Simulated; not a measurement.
SnO, response to strain

The reference is SnO (space group Cmce, No. 64; a = 4.509 Å, b = 5.163 Å, c = 12.144 Å; a layered orthorhombic polymorph, not the common tetragonal litharge-type SnO). Axes: x, y, z lie along a, b, c of the conventional cell.

Strains are applied to the cell and any free atomic positions relax; under biaxial strain the out-of-plane vector relaxes too.

Levels (PAW): r2SCAN+rVV10 (500 eV, scalar-relativistic without spin-orbit coupling); HSE06 (420 eV, no spin-orbit coupling).

Band gaps by level, all at the geometries relaxed with r2SCAN+rVV10:

```csv
case,r2SCAN+rVV10,HSE06
base,1.64 eV,2.10 eV
"biaxial strain −3.70 %, plane normal [001], relaxed out of plane",1.65 eV,2.09 eV
uniaxial strain ε_zz = +2.47 %,1.78 eV,2.25 eV
"strain tensor (xx, yy, zz, yz, xz, xy) = (−0.41, +1.40, −2.04, −2.18, −0.09, −0.44) %",1.48 eV,1.92 eV
"strain tensor (xx, yy, zz, yz, xz, xy) = (−2.53, +0.57, −0.84, +0.59, −0.77, −0.16) %",1.53 eV,1.97 eV
```

Single points use the geometry relaxed with r2SCAN+rVV10. HSE06 gaps are upper bounds (no full band path). Whether these cells are dynamically stable was not tested.
